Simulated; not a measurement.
Given:

```xyz
2
Lattice="0.0000 2.9733 2.9007 2.9733 0.0000 2.9007 2.9733 2.9733 0.0000" Properties=species:S:1:pos:R:3 pbc="T T T"
In     0.0000     0.0000     0.0000
P      1.4866     1.4866     1.4504
```

The numbers are results of PBE with spin-orbit coupling, rigid bands (plane waves, PAW), not measurements. Condition of this run: biaxial stress in (001) of -1 GPa (compression positive) (the target of the relaxation). How the cell was made: cell and atoms relaxed with PBEsol, then loaded as said.

**Question.** Predict the electron conductivity mass (n e² τ/σ) at 300 K, by direction if it differs.

**Answer.** 0.062 (x), 0.062 (y), 0.056 (z) mₑ.

**Question.** Predict the hole conductivity mass (n e² τ/σ) at 300 K, by direction if it differs.

**Answer.** 0.50 (x), 0.50 (y), 0.31 (z) mₑ.

**Question.** And the band gap?

**Answer.** 0.53 eV at this level; semilocal functionals usually fall short of the measured gap.

Rigid bands, one relaxation time for all states, no polarons. Geometry: cell and atoms relaxed with PBEsol.
